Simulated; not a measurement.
Start from BaF₂ in the fluorite structure (space group Fm-3m, No. 225; a = 6.246 Å). Axes: x, y, z lie along the cube axes.

(Cell as relaxed with PBE.)

Levels (PAW): PBE (420 eV, no spin-orbit coupling); PBEsol (420 eV, no spin-orbit coupling).

Each level relaxes its own structure.

| base | PBE | PBEsol |
|---|---|---|
| volume per atom | 20.31 Å³ | 19.27 Å³ |
| lattice parameter a | 624.6 pm | 613.7 pm |
| band gap | 6.73 eV | 6.83 eV |

Now apply this change: uniaxial stress, 8 GPa tension along z; all other stress components relax to zero.

| quantity | PBE | PBEsol |
|---|---|---|
| volume per atom | 21.30 Å³ | (withheld) |
| electron mass | 0.59 mₑ along z, 0.49 mₑ across (at Γ) | (withheld) |
| energy relative to the base (free energy F) | +55 meV/atom | (withheld) |

Q: What does PBEsol give?

A: 
- volume per atom, PBEsol: 20.04 Å³
- electron mass, PBEsol: 0.58 mₑ along z, 0.48 mₑ across (at Γ)
- energy relative to the base (free energy F), PBEsol: +49 meV/atom

PBE's volume per atom lies 1.26 Å³ above PBEsol's (6.3 %); PBE's energy relative to the base lies 5.7 meV/atom above PBEsol's. Neither level is exact; PBEsol is the comparison here, not a measurement.

Load acts through the strain it causes; cell and atoms are relaxed under it. Effective masses come from finite differences of ±0.01 Å⁻¹. Beyond what the load breaks, stability against distortions was not tested.
